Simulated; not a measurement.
Base system: LiNbO₂ (space group P6_3/mmc, No. 194).

```
LiNbO2
1.0
    2.89208     0.00000     0.00000
   -1.44604     2.50462     0.00000
    0.00000     0.00000    10.39264
Li Nb O
2 2 4
Cartesian
  0.00000   0.00000   0.00000
  0.00000   0.00000   5.19632
  0.00000   1.66974   7.79448
  1.44604   0.83487   2.59816
  0.00000   1.66974   1.28225
  1.44604   0.83487   9.11039
  1.44604   0.83487   6.47857
  0.00000   1.66974   3.91407
```

Cartesian axes are those of the cell as printed.

Levels (PAW): PBEsol (420 eV, no spin-orbit coupling); r2SCAN (500 eV, without spin-orbit coupling).

Its gap is 1.66 eV with PBEsol and 1.87 eV with r2SCAN.

Modification: biaxial strain +1.78 %, plane normal [001], relaxed out of plane (Cartesian); in-plane vectors clamped, the third vector and the atoms free.

With PBEsol the gap becomes 1.55 eV.

If the r2SCAN correction stayed the same, what would the r2SCAN gap be, and what does the r2SCAN run give?

A rigid correction of +0.21 eV gives 1.76 eV. The r2SCAN run gives 1.76 eV, so the two effects roughly add.

Single points use the geometry relaxed with PBEsol. Whether these cells are dynamically stable was not tested.
